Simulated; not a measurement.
## BN, response to strain

The parent structure is BN in the wurtzite structure (space group P6_3mc, No. 186; a = 2.541 Å, c = 4.203 Å). Axes: x lies along a and z along c of the hexagonal cell.

Strains are applied to the cell and any free atomic positions relax; under biaxial strain the out-of-plane vector relaxes too.

All numbers come from PBEsol, no SOC.

Candidates:
(a) biaxial strain −0.60 %, plane normal [001], relaxed out of plane
(b) biaxial strain −3.00 %, plane normal [001], relaxed out of plane
(c) biaxial strain −2.40 %, plane normal [001], relaxed out of plane

Question: Order them by out-of-plane strain, lowest first.

Answer: (a) biaxial strain −0.60 %, plane normal [001], relaxed out of plane (+0.07 %), (c) biaxial strain −2.40 %, plane normal [001], relaxed out of plane (+0.29 %), (b) biaxial strain −3.00 %, plane normal [001], relaxed out of plane (+0.36 %)

Stability against distortions was not tested.
